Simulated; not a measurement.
A structure of CuGa(Se,Te)2 alloy cell CuGaSeTe (chalcopyrite start) off equilibrium:

```xyz
16
Lattice="5.8759 0.0000 0.0000 0.0000 5.8759 0.0000 0.0000 0.0000 11.7038" Properties=species:S:1:pos:R:3 pbc="T T T"
Cu     0.0000     0.0000     0.2773
Cu     2.9379     2.9379     5.5747
Cu     0.0000     2.9379     2.9260
Cu     2.9379     0.0000     8.7779
Ga     0.0000     0.0000     5.5387
Ga     2.9379     2.9379     0.3132
Ga     2.9379     0.0000     2.9260
Ga     0.0000     2.9379     8.7779
Te     1.5489     1.4625     7.1516
Se     4.4655     4.4164     1.6325
Te     4.4004     1.3890    10.4042
Se     1.4784     4.3483     4.2194
Se     1.4104     1.4595     1.6325
Te     4.3269     4.4134     7.1516
Se     4.3974     1.5276     4.2194
Te     1.4754     4.4868    10.4042
```

Computed with PBE (plane waves to 420 eV, PAW). Scalar-relativistic, without spin–orbit coupling. Its k-point mesh 4×4×2, Fermi–Dirac width 0.01 eV.

Task: What forces act on the atoms (eV/Å, in the order given), and what is the pressure?

Result: 
| atom | Fx | Fy | Fz |
|---|---|---|---|
| Cu1 | 0.000 | 0.000 | -0.045 |
| Cu2 | 0.000 | 0.000 | 0.045 |
| Cu3 | 0.000 | 0.000 | 0.000 |
| Cu4 | 0.000 | 0.000 | 0.000 |
| Ga5 | 0.000 | 0.000 | 0.324 |
| Ga6 | 0.000 | 0.000 | -0.324 |
| Ga7 | 0.000 | 0.000 | 0.000 |
| Ga8 | 0.000 | 0.000 | 0.000 |
| Te9 | -0.018 | -0.029 | 0.196 |
| Se10 | -0.192 | 0.026 | -0.194 |
| Te11 | -0.029 | 0.018 | -0.196 |
| Se12 | 0.026 | 0.192 | 0.194 |
| Se13 | 0.192 | -0.026 | -0.194 |
| Te14 | 0.018 | 0.029 | 0.196 |
| Se15 | -0.026 | -0.192 | 0.194 |
| Te16 | 0.029 | -0.018 | -0.196 |

Pressure: 0.33 GPa.
